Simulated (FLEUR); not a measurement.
A self-consistent single point of La₃Ga (Pm-3m, 4 atoms in the cell) with FLEUR.

Method: PBEsol, all-electron FLAPW (FLEUR), scalar-relativistic valence with spin-orbit coupling in second variation in FLEUR.

```yaml
crystal:
  lattice:
    - [4.98640, 0.00000, 0.00000]
    - [0.00000, 4.98640, 0.00000]
    - [0.00000, 0.00000, 4.98640]
  atoms:
    - { symbol: La, position: [0.00000, 0.50000, 0.50000] }
    - { symbol: La, position: [0.50000, 0.00000, 0.50000] }
    - { symbol: La, position: [0.50000, 0.50000, 0.00000] }
    - { symbol: Ga, position: [0.00000, 0.00000, 0.00000] }
```

Reference input (self-consistent single point, DFT, PBEsol, all-electron FLAPW (FLEUR), scalar-relativistic valence): Kmax = 3.8 1/bohr; GmaxXC = 11.4 1/bohr; xcFunctional = PBEs; jspins = 1; l_soc = F; mode = hist; fermiSmearingEnergy = 0.00183747 Htr; mesh (inpgen div1-3) = 7 7 7; inpgen gamma flag = false; Gmax = 11.4 1/bohr; numbands = 0; maxIterBroyd = 15. This run's input differs from it in these lines:

```diff
@@ -18,2 +18,3 @@
 &kpt div1=7 div2=7 div3=7 /
+&soc 0.0 0.0 /
 &end /
@@ -31,5 +32,5 @@
       <magnetism jspins="1"/>
-      <soc l_soc="F" theta="0.0" phi="0.0" spav="F"/>
+      <soc l_soc="T" theta="0.0" phi="0.0" spav="F"/>
       <expertModes spex="0" secvar="F"/>
-      <geometryOptimization l_f="T" forcealpha="1.0" forcemix="BFGS" epsdisp="0.00001" epsforce="0.00001"/>
+      <geometryOptimization l_f="F" forcealpha="1.0" forcemix="BFGS" epsdisp="0.00001" epsforce="0.00001"/>
       <ldaU l_linMix="F" mixParam="0.05" spinf="1.0"/>
@@ -82,2 +83,5 @@
          <relPos label="                   2">1.000/2.000 .0000000000 1.000/2.000</relPos>
+         <force calculate="T" relaxXYZ="TTT"/>
+      </atomGroup>
+      <atomGroup species="Lanthanum (La)">
          <relPos label="                   3">1.000/2.000 1.000/2.000 .0000000000</relPos>
```

Output, abridged:

```
 Iteration:     1   Distance:       4.32906644 me/bohr^3
 Iteration:     2   Distance:       4.01307546 me/bohr^3
 Iteration:     3   Distance:       2.36408010 me/bohr^3
 Iteration:     4   Distance:       0.71698758 me/bohr^3
 Iteration:     5   Distance:       0.36894520 me/bohr^3
   [... 12 lines left out ...]
 Iteration:    18   Distance:       0.00003228 me/bohr^3
 Iteration:    19   Distance:       0.00002222 me/bohr^3
 Iteration:    20   Distance:       0.00001721 me/bohr^3
 Iteration:    21   Distance:       0.00000864 me/bohr^3
 Run finished successfully
 Stop message:
   all done

[file out, last iteration]
             iter=     21
[...]
          total density-effective poten   -4.6072144766E+04
          total charge density-energy d   -6.7675846727E+02
 Updated energy parameters for spin:           1
[...]
 fermi energy and band-weighting factors:
   [... 15 lines left out ...]

[...]
FERMIE:
          first approx. to ef    (T=0)  :   0.362972 htr   (energy of the highest occ. eigenvalue)
          number of occ. states  (T=0)  :       2401
          first approx. to seigv (T=0)  : -14.502355 htr
          sum of weights of occ. states :  46.005831
          sum of semicore charge        :   0.000000 e
FERHIS:  Fermi-Energy by histogram:
          bandgap                     :   0.000000 htr
   [... lines left out ...]
          charge neutrality (T=0)     :   0.011662    (zero if the highest occ. eigenvalue is "entirely" occupied)
     EF_NEWTON:  Adjust Fermi-Energy by Newton-Method.
 Direct bandgap for spin            1 :    6.1347066556435292E-003  Htr
 ---->    free energy=                    -27425.8942383542 htr
   [... lines left out ...]
 TOTAL FORCE FOR ATOM TYPE=  3  X=  0.000   Y=  0.000   Z=  0.000
                       FX_TOT= 0.000000 FY_TOT= 0.000000 FZ_TOT= 0.000000
No new postions, force convergence required= 0.00001; max force distance= 0.00000
---->    distance of charge densities for spin  1                 it=   21:     0.000009 me/bohr**3
GENERALIZED ANDERSON MIXING: alpha=   0.05000 History-length=6
     ******* it= 21  is completed********
```

The run converged in 21 iterations. 

The starting cell comes from a database of computed structures (which also holds hypothetical and non-ambient phases and stackings), without a prior relaxation at this level. Its lattice was rescaled by a random factor within 2.5 % of one. Values depend on the basis (sphere radii, cutoffs, local orbitals), which need not be converged. The log's line on a gap gives a spacing of levels on this mesh, which the program prints for metals too.

These are the values that this program gave, and no reference: the default basis lacks the next d shell.

Cost on one core of a shared machine: roughly 8 min.
